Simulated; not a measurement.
Base system: InP in the zinc blende structure (space group F-43m, No. 216).

```xyz
2
Lattice="0.0000 2.9797 2.9797 2.9797 0.0000 2.9797 2.9797 2.9797 0.0000" Properties=species:S:1:pos:R:3 pbc="T T T"
P      1.4898     1.4898     1.4898
In     0.0000     0.0000     0.0000
```

Cartesian axes are those of the cell as printed.

All numbers come from PBE (plane waves to 420 eV, PAW, no spin-orbit coupling).

Base values:

```
Property                 Value
-------------  ---------------
Electron mass  0.037 mₑ (at Γ)
Pressure              0.0 kbar
Band gap               0.44 eV
```

Now apply this change: the cell is compressed by 1.40 % along z with no lateral relaxation; the atoms relax in the strained cell.

### Question
What does the calculation give for the electron mass after the change?

### Answer
The electron mass becomes 0.040 mₑ along z, 0.044 mₑ across (at Γ) (base: 0.037 mₑ (at Γ)).

### Question
What does the calculation give for the pressure after the change?

### Answer
The pressure (mean of the normal stresses, compression positive) goes from zero to 8.6 kbar.

### Question
Predict the new band gap.

### Answer
The band gap grows by 0.034 eV, from 0.44 eV to 0.48 eV.

Masses are band curvatures over ±0.01 Å⁻¹ around the edge. Whether these cells are dynamically stable was not tested.

The program is a first-principles code.
